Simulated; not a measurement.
A 64-atom cell of K on the Ca site in rock-salt CaO, charge −1, off equilibrium (a step of a relaxation). All values below come from PBE, PAW (plane waves to 420 eV). 2×2×2 shifted k-points, no spin polarisation. The relaxation began from host sites, with small random moves.

```
64
Lattice="9.662 0.000 0.000 0.000 9.662 0.000 0.000 0.000 9.662" Properties=species:S:1:pos:R:3 pbc="T T T"
K      0.031    -0.047     0.021
Ca    -0.026     2.421     2.470
Ca     2.414     0.057     2.434
Ca     2.452     2.428    -0.046
O     -0.022     0.018     2.363
O     -0.029     2.404     0.051
O      2.463    -0.032    -0.018
O      2.418     2.408     2.412
Ca    -0.004    -0.006     4.837
Ca     0.039     2.436     7.288
Ca     2.447    -0.038     7.213
Ca     2.422     2.415     4.837
O      0.019    -0.050     7.220
O      0.009     2.413     4.831
O      2.422     0.004     4.836
O      2.417     2.419     7.255
Ca     0.008     4.829     0.003
Ca    -0.059     7.242     2.406
Ca     2.416     4.830     2.407
Ca     2.428     7.194    -0.025
O      0.005     4.838     2.414
O      0.039     7.231    -0.043
O      2.424     4.827    -0.001
O      2.413     7.241     2.409
Ca    -0.006     4.836     4.827
Ca     0.040     7.248     7.202
Ca     2.420     4.837     7.252
Ca     2.412     7.254     4.834
O      0.001     4.830     7.256
O      0.006     7.253     4.828
O      2.408     4.832     4.827
O      2.421     7.246     7.240
Ca     4.827    -0.007     0.004
Ca     4.829     2.424     2.412
Ca     7.282    -0.048     2.410
Ca     7.188     2.420    -0.013
O      4.830     0.006     2.409
O      4.837     2.413    -0.007
O      7.196     0.030    -0.011
O      7.255     2.419     2.413
Ca     4.828     0.007     4.828
Ca     4.832     2.420     7.239
Ca     7.302    -0.018     7.263
Ca     7.251     2.422     4.827
O      4.839     0.004     7.250
O      4.827     2.416     4.824
O      7.245     0.000     4.822
O      7.244     2.421     7.240
Ca     4.828     4.823     0.000
Ca     4.839     7.244     2.412
Ca     7.253     4.830     2.422
Ca     7.199     7.282    -0.007
O      4.823     4.834     2.414
O      4.839     7.251     0.002
O      7.243     4.839     0.002
O      7.244     7.247     2.424
Ca     4.827     4.838     4.834
Ca     4.829     7.253     7.240
Ca     7.243     4.836     7.253
Ca     7.250     7.255     4.831
O      4.827     4.827     7.253
O      4.826     7.239     4.831
O      7.251     4.826     4.825
O      7.252     7.240     7.244
```

Q: Which atoms (counted from 1) feel the largest forces, and how much energy is released by the end of this relaxation?

A: 
```json
[
 {"atom": "O5", "Fx": "0.03", "Fy": "-0.17", "Fz": "2.46", "size (eV/Å)": "2.47"},
 {"atom": "O22", "Fx": "-0.24", "Fy": "-1.92", "Fz": "0.18", "size (eV/Å)": "1.95"},
 {"atom": "O6", "Fx": "0.20", "Fy": "1.80", "Fz": "-0.37", "size (eV/Å)": "1.85"},
 {"atom": "O13", "Fx": "-0.01", "Fy": "0.23", "Fz": "-1.66", "size (eV/Å)": "1.68"},
 {"atom": "O7", "Fx": "1.57", "Fy": "0.20", "Fz": "-0.04", "size (eV/Å)": "1.58"},
 {"atom": "O39", "Fx": "-1.30", "Fy": "-0.29", "Fz": "0.01", "size (eV/Å)": "1.34"}
]
```
Relaxation lowers the energy by 1.20 eV.
